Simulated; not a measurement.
GaN: response to strain

Take GaN in the zinc blende structure (space group F-43m, No. 216; a = 4.549 Å) as the base. Axes: x, y, z lie along the cube axes.

Strains are applied to the cell and any free atomic positions relax; under biaxial strain the out-of-plane vector relaxes too.

Calculations: Kohn–Sham DFT with the PBE functional, run with PAW and 420 eV plane waves, no spin-orbit coupling.

Notes on the quantities. pressure: mean of the normal stresses, compression positive; energy relative to the base: free energy F.

```tsv
case	band gap	pressure	energy relative to the base	electron mass	shortest interatomic distance
base	1.54 eV	0.00 GPa	0 meV/atom	0.14 mₑ (at Γ)	1.970 Å
biaxial strain −1.06 %, plane normal [001], relaxed out of plane	1.57 eV	1.83 GPa	+2.1 meV/atom	0.15 mₑ (at Γ)	1.963 Å
biaxial strain +0.59 %, plane normal [001], relaxed out of plane	1.47 eV	-0.96 GPa	+0.6 meV/atom	0.14 mₑ (at Γ)	1.973 Å
uniaxial strain ε_xx = +0.53 %	(withheld)	(withheld)	+0.3 meV/atom	0.14 mₑ (at Γ)	1.973 Å
uniaxial strain ε_xx = +1.91 %	1.39 eV	-3.14 GPa	+3.4 meV/atom	0.13 mₑ (at Γ)	1.982 Å
tensor shear ε_xz = −3.02 %	1.28 eV	0.24 GPa	+19 meV/atom	–	1.953 Å
```

### Question
What belongs in the blanks?

### Answer

- uniaxial strain ε_xx = +0.53 %, band gap: 1.50 eV
- uniaxial strain ε_xx = +0.53 %, pressure: -0.90 GPa

Masses are band curvatures over ±0.01 Å⁻¹ around the edge. No phonon test of stability was made. This is not the structure that GaN has at room temperature and ambient pressure.
